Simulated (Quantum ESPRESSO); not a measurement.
Several settings converged on BP (F-43m, 2 atoms in the cell)

```
BP
1.0
   -2.28135     0.00000     2.28135
    0.00000     2.28135     2.28135
   -2.28135     2.28135     0.00000
B P
1 1
Direct
  0.00000   0.00000   0.00000
  0.25000   0.25000   0.25000
```

Base method: PBE, GBRV 1.5 ultrasoft (PBE) pseudopotentials (plane waves; Quantum ESPRESSO).

Base settings: ecutwfc = 40 Ry; ecutrho = 200 Ry; occupations = smearing; smearing = fd; degauss = 0.0036749 Ry; potentials = {B: b_pbe_v1.4.uspp.F.UPF, P: p_pbe_v1.5.uspp.F.UPF}; K_POINTS = automatic 9 9 9 0 0 0; conv_thr = 1e-10 Ry.

The count of work is k-points × plane waves × bands × iterations; it is no time. Core times come from one kind of shared machine, to one figure; runs under 30 s give none.

**The force threshold of a relaxation**

On BP (R3m, 2 atoms in the cell): one atom moved by 0.15 angstrom.

In this ladder: calculation = relax; tprnfor = default; tstress = default.

The mesh stays at the base's, so the ladder's end is converged at best in this setting alone.

Only quantities that move along the ladder and can be compared are tabulated.

```csv
forc_conv_thr,largest force left (eV/Å),relaxation steps
0.0078 Ry/bohr,0.0218,2
0.0039 Ry/bohr,0.0218,2
0.0019 Ry/bohr,0.0218,2
0.0012 Ry/bohr,0.0218,2
0.00078 Ry/bohr,0.0002,3
0.00039 Ry/bohr,0.0002,3
0.00019 Ry/bohr,0.0002,3
7.8e-05 Ry/bohr,0.0002,3
3.9e-05 Ry/bohr,0.0002,3
```

Coarsest forc_conv_thr that holds the largest force left within 0.01 eV/Å of the last step, with all finer ones: 0.00078 Ry/bohr; the step before is off by 0.022 eV/Å.

**The size of a vacancy's supercell**

On BP (F-43m, 4 atoms in the cell), and larger cells.

Steps: 2 x 1 x 1 supercell, one B atom taken out, nothing relaxed; 2 x 2 x 1 supercell, one B atom taken out, nothing relaxed; and so on, with the mesh thinned in proportion. All cells are neutral and run without spin polarization; the vacancy's dangling bonds could carry a moment, which was not tried.

Only quantities that move along the ladder and can be compared are tabulated.

| atoms | energy of the cell with the vacancy less the whole one (holds the removed atom on the program's zero: only its change counts) (eV) | count of work / last | core time / last (rough) |
|---|---|---|---|
| 4 | 89.683 | 0.076 | 0.06 |
| 8 | 90.012 | 0.20 | 0.1 |
| 16 | 90.261 | 0.12 | 0.09 |
| 24 | 90.436 | 0.63 | 0.4 |
| 36 | 90.596 | 1.0 | 1 |

Smallest size that holds the energy of the cell with the vacancy less the whole one (holds the removed atom on the program's zero: only its change counts) within 0.1 eV: not settled: the last two steps still differ by 0.16 eV, over half the tolerance, so the ladder does not show it.

On the base run: the starting cell has typed, rounded lattice constants, without a prior relaxation at this level. Its lattice was rescaled by up to half a per cent.
